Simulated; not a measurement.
Start from ZnInGaO4 (space group R3m, No. 160).

```
ZnInGaO4
1.0
    1.67802     0.96880     8.70383
   -1.67802     0.96880     8.70383
    0.00000    -1.93761     8.70383
In Ga Zn O
1 1 1 4
Cartesian
  0.00000   0.00000  26.03106
  0.00000   0.00000   5.56036
  0.00000   0.00000  20.39825
  0.00000   0.00000   3.56366
  0.00000   0.00000  22.95097
  0.00000   0.00000   7.54012
  0.00000   0.00000  18.40152
```

Cartesian axes are those of the cell as printed.

(Cell as relaxed with PBE.)

Levels (PAW): PBE (420 eV, no spin-orbit coupling); PBEsol (420 eV, no spin-orbit coupling).

Each level relaxes its own structure.

```json
[
 {"base": "volume per atom", "PBE": "12.13 Å³", "PBEsol": "11.67 Å³"},
 {"base": "lattice parameter a", "PBE": "3.356 Å", "PBEsol": "3.315 Å"},
 {"base": "band gap", "PBE": "1.11 eV", "PBEsol": "1.17 eV"}
]
```

Perturbation: the cell is stretched by 1.69 % along y with no lateral relaxation; the atoms relax in the strained cell.

```tsv
quantity	PBE	PBEsol
pressure (mean of the normal stresses, compression positive)	-2.51 GPa	(withheld)
band gap	1.04 eV	(withheld)
valence-band top at Γ (three highest levels, from the VBM)	0.00, -0.05, -0.47 eV	(withheld)
```

**Question.** What does PBEsol give?

**Answer.** 
- pressure (mean of the normal stresses, compression positive), PBEsol: -2.78 GPa
- band gap, PBEsol: 1.10 eV
- valence-band top at Γ (three highest levels, from the VBM), PBEsol: 0.00, -0.05, -0.55 eV

PBE's pressure lies 0.27 GPa above PBEsol's; PBE's band gap lies 0.06 eV below PBEsol's. Neither level is exact; PBEsol is the comparison here, not a measurement.

No phonon test of stability was made.
